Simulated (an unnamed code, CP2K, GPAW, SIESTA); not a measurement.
## One structure in several programs: CsSnI₃ (Pm-3m, 5 atoms in the cell)

Relaxation of cell and atoms from the ideal cubic perovskite, the high-temperature phase. By symmetry the forces on the atoms vanish, so only the volume changes; the octahedral tilts of the low-temperature phases can't appear in this cell.

```yaml
crystal:
  lattice:
    - [6.33631, 0.00000, 0.00000]
    - [0.00000, 6.33631, 0.00000]
    - [0.00000, 0.00000, 6.33631]
  atoms:
    - { symbol: Cs, position: [0.00000, 0.00000, 0.00000] }
    - { symbol: Sn, position: [0.50000, 0.50000, 0.50000] }
    - { symbol: I, position: [0.50000, 0.00000, 0.50000] }
    - { symbol: I, position: [0.00000, 0.50000, 0.50000] }
    - { symbol: I, position: [0.50000, 0.50000, 0.00000] }
```

Shared settings, as the unnamed code writes them: kpoints.mp_grid.grid = 3 3 3; scf.occupations.method = fermi_dirac; scf.occupations.width = 0.05 eV. Potentials and cutoffs stand in the table.

```json
[
 {"code": "CP2K", "model": "PBE, GPW, TZVP-MOLOPT-SR-GTH basis, GTH-PBE potentials (GTH_POTENTIALS)", "final volume (Å³/atom)": "49.49", "cutoff": "grid 500 Ry"},
 {"code": "GPAW", "model": "PBE, GPAW PAW datasets PBE (gpaw-data 1.0.1)", "final volume (Å³/atom)": "48.30", "cutoff": "550 eV"},
 {"code": "SIESTA", "model": "GGA PBE, numerical atomic orbitals DZP, PseudoDojo PBE standard norm-conserving potentials (rewritten from UPF to PSML)", "final volume (Å³/atom)": "47.98", "cutoff": "grid 400 Ry"},
 {"code": "unnamed code", "model": "PBE, default PAW files", "final volume (Å³/atom)": "48.47", "cutoff": "default"}
]
```

On the unnamed code's run: spin-orbit coupling is off.

The spread over the programs that give each value: final volume within 1.51 Å³/atom. The relaxations stopped at a residual stress of 0.07 GPa in GPAW and 0.04 GPa in the unnamed code. In so soft a crystal that can shift the volume by about as much as these two differ, so their order means nothing.

CP2K and SIESTA use small atom-centred bases, whose incompleteness enters pressures, forces and empty levels differently from a plane-wave cutoff. The programs treat the finite-basis stress differently while the cell relaxes: the unnamed code adds an estimate of it.

This mesh misses zone-boundary points where a band edge of such crystals can lie, so no gaps are given.

The starting cell has typed, rounded lattice constants, without a prior relaxation at this level. Its lattice was rescaled by a random factor within 2.5 % of one.

Keys are those of the unnamed code.
